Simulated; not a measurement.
Starting geometry of a relaxation of a model of amorphous C64, as a machine-learned potential (CHGNet) and a short ab initio anneal left it, thermal displacements included (the thermostat lags, so the frame can be far hotter than the set 300 K). It is a model cell: composition and starting density were chosen by hand, and all elements were melted together.

```yaml
crystal:
  lattice:
    - [8.87178, 0.00000, 0.00000]
    - [0.00000, 8.87178, 0.00000]
    - [0.00000, 0.00000, 8.87178]
  atoms:
    - { symbol: C, position: [0.96264, 0.12456, 0.46472] }
    - { symbol: C, position: [0.94938, 0.83311, 0.97557] }
    - { symbol: C, position: [0.60561, 0.37230, 0.17071] }
    - { symbol: C, position: [0.79777, 0.76663, 0.95948] }
    - { symbol: C, position: [0.37009, 0.25960, 0.44376] }
    - { symbol: C, position: [0.82605, 0.76365, 0.25188] }
    - { symbol: C, position: [0.72997, 0.07280, 0.97598] }
    - { symbol: C, position: [0.01680, 0.48045, 0.40971] }
    - { symbol: C, position: [0.46293, 0.33974, 0.56304] }
    - { symbol: C, position: [0.56447, 0.52888, 0.71081] }
    - { symbol: C, position: [0.88159, 0.35503, 0.10277] }
    - { symbol: C, position: [0.21045, 0.71933, 0.08401] }
    - { symbol: C, position: [0.80168, 0.87243, 0.37431] }
    - { symbol: C, position: [0.33982, 0.54230, 0.31454] }
    - { symbol: C, position: [0.34361, 0.74750, 0.01756] }
    - { symbol: C, position: [0.55528, 0.26138, 0.24864] }
    - { symbol: C, position: [0.01867, 0.28862, 0.09122] }
    - { symbol: C, position: [0.43196, 0.79443, 0.62885] }
    - { symbol: C, position: [0.91297, 0.52578, 0.50916] }
    - { symbol: C, position: [0.64671, 0.66900, 0.75407] }
    - { symbol: C, position: [0.38827, 0.96765, 0.63955] }
    - { symbol: C, position: [0.12050, 0.35656, 0.39137] }
    - { symbol: C, position: [0.71279, 0.64487, 0.89435] }
    - { symbol: C, position: [0.10592, 0.94291, 0.80503] }
    - { symbol: C, position: [0.76909, 0.99600, 0.12277] }
    - { symbol: C, position: [0.50712, 0.48721, 0.54695] }
    - { symbol: C, position: [0.06407, 0.58755, 0.29218] }
    - { symbol: C, position: [0.51168, 0.04528, 0.66325] }
    - { symbol: C, position: [0.78949, 0.04723, 0.68497] }
    - { symbol: C, position: [0.81725, 0.60310, 0.56463] }
    - { symbol: C, position: [0.25165, 0.03041, 0.60137] }
    - { symbol: C, position: [0.78718, 0.84725, 0.11367] }
    - { symbol: C, position: [0.57182, 0.26873, 0.79553] }
    - { symbol: C, position: [0.74805, 0.84700, 0.52213] }
    - { symbol: C, position: [0.91979, 0.24313, 0.20127] }
    - { symbol: C, position: [0.97214, 0.03332, 0.58833] }
    - { symbol: C, position: [0.97480, 0.95778, 0.88777] }
    - { symbol: C, position: [0.22023, 0.61875, 0.22739] }
    - { symbol: C, position: [0.45868, 0.58797, 0.41911] }
    - { symbol: C, position: [0.45803, 0.16354, 0.01274] }
    - { symbol: C, position: [0.87055, 0.13612, 0.33071] }
    - { symbol: C, position: [0.10117, 0.99504, 0.66488] }
    - { symbol: C, position: [0.74225, 0.41570, 0.06968] }
    - { symbol: C, position: [0.33547, 0.24024, 0.05323] }
    - { symbol: C, position: [0.66246, 0.00615, 0.61937] }
    - { symbol: C, position: [0.17658, 0.25426, 0.05905] }
    - { symbol: C, position: [0.47439, 0.86708, 0.35560] }
    - { symbol: C, position: [0.70574, 0.49550, 0.93843] }
    - { symbol: C, position: [0.79281, 0.01878, 0.29337] }
    - { symbol: C, position: [0.49936, 0.00341, 0.37213] }
    - { symbol: C, position: [0.72861, 0.72134, 0.60429] }
    - { symbol: C, position: [0.51366, 0.21835, 0.66160] }
    - { symbol: C, position: [0.27914, 0.38254, 0.34845] }
    - { symbol: C, position: [0.24468, 0.15247, 0.49684] }
    - { symbol: C, position: [0.45045, 0.74104, 0.46775] }
    - { symbol: C, position: [0.50413, 0.16445, 0.35729] }
    - { symbol: C, position: [0.40196, 0.79229, 0.90130] }
    - { symbol: C, position: [0.59249, 0.15793, 0.94830] }
    - { symbol: C, position: [0.94912, 0.66759, 0.20193] }
    - { symbol: C, position: [0.10327, 0.21192, 0.44156] }
    - { symbol: C, position: [0.04377, 0.74430, 0.08027] }
    - { symbol: C, position: [0.83453, 0.04794, 0.86173] }
    - { symbol: C, position: [0.48685, 0.75575, 0.77391] }
    - { symbol: C, position: [0.61343, 0.41269, 0.82212] }
```

Level of theory: PBE-D3(BJ), scalar-relativistic without spin-orbit coupling (plane waves to 420 eV, PAW). Sampling: one k-point at (1/4, 1/4, 1/4); Fermi-Dirac width 0.05 eV; no spin polarisation. One k-point is coarse where levels lie close to the Fermi energy, as here: forces can move by some tenths of an eV/Å on a denser mesh. The cell may change its volume and shape.

Bonds are counted up to C-C 1.72 Å.

Question: What does the relaxation do?

Answer: The energy falls by 256 meV/atom in 28 steps, and the largest force component goes from 7.12 to 0.018 eV/Å. The run converged. The volume changes by -1.2 %, to 690.1 Å³ (the energy change holds a step of up to some meV/atom where a fresh plane-wave basis is taken at the new cell). Stress components of up to 0.0 GPa stay. Mean coordination at one set of cut-offs (metal atoms count anions alone where O, N, F or Cl are present): C 2.78 to 2.88. A later run seeded with moments kept them and lay lower, so this end isn't the lowest state found.

Question: How do the atoms move (Å, apart from the cell's own change and a common shift)?

Answer: 
| atom | dx | dy | dz |
|---|---|---|---|
| C50 | -0.61 | 0.01 | -0.39 |
| C16 | -0.26 | -0.33 | -0.52 |
| C56 | -0.46 | -0.07 | -0.35 |
| C47 | -0.51 | 0.03 | 0.12 |
| C59 | 0.14 | 0.29 | 0.26 |
| C39 | -0.18 | 0.09 | 0.36 |
| C19 | -0.21 | -0.22 | -0.26 |
| C44 | -0.11 | -0.15 | -0.35 |
| C28 | 0.27 | 0.17 | -0.23 |
| C29 | 0.35 | -0.09 | 0.06 |
| C27 | 0.09 | 0.26 | 0.23 |
| C38 | 0.05 | 0.14 | 0.31 |
| C2 | 0.11 | -0.33 | 0.02 |
| C32 | -0.30 | -0.15 | 0.05 |
| C40 | 0.18 | 0.21 | 0.19 |
| C12 | 0.06 | -0.04 | 0.32 |
| C37 | 0.06 | -0.31 | -0.02 |
| C62 | 0.04 | -0.30 | -0.06 |
| C25 | -0.29 | -0.10 | 0.00 |
| C14 | 0.01 | 0.02 | 0.30 |
| C3 | 0.08 | -0.25 | -0.08 |
| C54 | 0.05 | 0.23 | 0.12 |
| C55 | -0.15 | 0.17 | 0.14 |
| C18 | -0.04 | 0.26 | 0.02 |
| C11 | -0.05 | -0.25 | -0.07 |
| C31 | 0.09 | 0.24 | 0.04 |
| C13 | -0.25 | 0.06 | 0.00 |
| C30 | -0.06 | 0.02 | -0.25 |
| C45 | 0.24 | -0.06 | -0.01 |
| C52 | 0.24 | 0.08 | 0.00 |
| C33 | 0.24 | -0.01 | 0.03 |
| C4 | -0.02 | -0.10 | 0.20 |
| C57 | 0.10 | -0.20 | 0.01 |
| C26 | -0.06 | -0.01 | 0.22 |
| C21 | 0.15 | 0.17 | -0.05 |
| C53 | 0.08 | 0.11 | 0.18 |
| C34 | -0.14 | 0.15 | 0.04 |
| C9 | 0.17 | -0.09 | -0.07 |
| C58 | 0.11 | 0.02 | -0.16 |
| C17 | 0.14 | -0.13 | 0.00 |
| C42 | 0.14 | 0.12 | 0.02 |
| C46 | 0.07 | 0.03 | -0.17 |
| C10 | 0.13 | -0.06 | -0.07 |
| C49 | -0.13 | 0.02 | -0.08 |
| C43 | -0.09 | -0.11 | 0.04 |
| C35 | 0.08 | -0.11 | 0.02 |
| C61 | 0.06 | -0.06 | 0.11 |
| C22 | 0.09 | 0.09 | -0.03 |
| C36 | -0.02 | 0.10 | 0.09 |
| C8 | 0.08 | 0.07 | -0.08 |
| C1 | 0.11 | 0.05 | -0.05 |
| C60 | 0.05 | 0.08 | 0.09 |
| C20 | -0.06 | 0.03 | -0.10 |
| C15 | -0.12 | 0.00 | -0.02 |
| C5 | 0.08 | 0.06 | -0.05 |
| C6 | -0.05 | 0.05 | 0.07 |
| C64 | 0.05 | 0.07 | -0.04 |
| C48 | -0.09 | 0.02 | 0.00 |
| C63 | 0.03 | 0.05 | -0.07 |
| C7 | -0.01 | -0.08 | -0.05 |
| C24 | 0.08 | 0.02 | 0.01 |
| C41 | 0.07 | -0.02 | -0.03 |
| C23 | 0.07 | -0.02 | 0.02 |
| C51 | 0.06 | 0.00 | 0.01 |
